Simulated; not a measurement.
Take MoS$_{2}$ in the 2H-MoS2 type structure (space group P6_3/mmc, No. 194; a = 3.1494 Å, c = 12.0915 Å; layered, stacked along the Cartesian z axis) as the base.

(Cell as relaxed with PBE-D3(BJ).)

Levels (PAW, earlier PAW set): PBE-D3(BJ) (420 eV, spin-orbit coupling left out); r2SCAN+rVV10 (500 eV, scalar-relativistic without spin-orbit coupling).

Each level relaxes its own structure.

```json
[
 {"base": "volume per atom", "PBE-D3(BJ)": "17.31 Å³", "r2SCAN+rVV10": "18.08 Å³"},
 {"base": "lattice parameter a", "PBE-D3(BJ)": "3.149 Å", "r2SCAN+rVV10": "3.173 Å"},
 {"base": "band gap", "PBE-D3(BJ)": "0.78 eV", "r2SCAN+rVV10": "1.01 eV"}
]
```

It is then changed as follows: the layers are restacked (two layers a cell, second turned by 180° and shifted by a/√3 so that Mo lies directly above Mo and the facing S atoms are staggered, start P6_3/mmc; a/√3 is a third of the long diagonal of a hexagonal layer's cell, and shifts in brackets are in units of the in-plane vectors) and relaxed.

| quantity | PBE-D3(BJ) | r2SCAN+rVV10 |
|---|---|---|
| band gap | 0.82 eV | ___ |
| energy relative to the base (σ→0) | +6 meV/atom | ___ |
| c/a ratio | 3.840 | ___ |
| shift of the gap caused by the change | +0.05 eV | ___ |

Problem. What does r2SCAN+rVV10 give?

Solution. 
- band gap, r2SCAN+rVV10: 1.04 eV
- energy relative to the base (σ→0), r2SCAN+rVV10: +5 meV/atom
- c/a ratio, r2SCAN+rVV10: 3.940
- shift of the gap caused by the change, r2SCAN+rVV10: +0.02 eV

PBE-D3(BJ)'s band gap lies 0.212 eV below r2SCAN+rVV10's; PBE-D3(BJ)'s energy relative to the base lies 1 meV/atom above r2SCAN+rVV10's; PBE-D3(BJ)'s c/a ratio lies 0.100 below r2SCAN+rVV10's; PBE-D3(BJ)'s shift of the gap caused by the change lies 0.023 eV above r2SCAN+rVV10's. Neither level is exact; r2SCAN+rVV10 is the comparison here, not a measurement.

Stability against distortions was not tested.
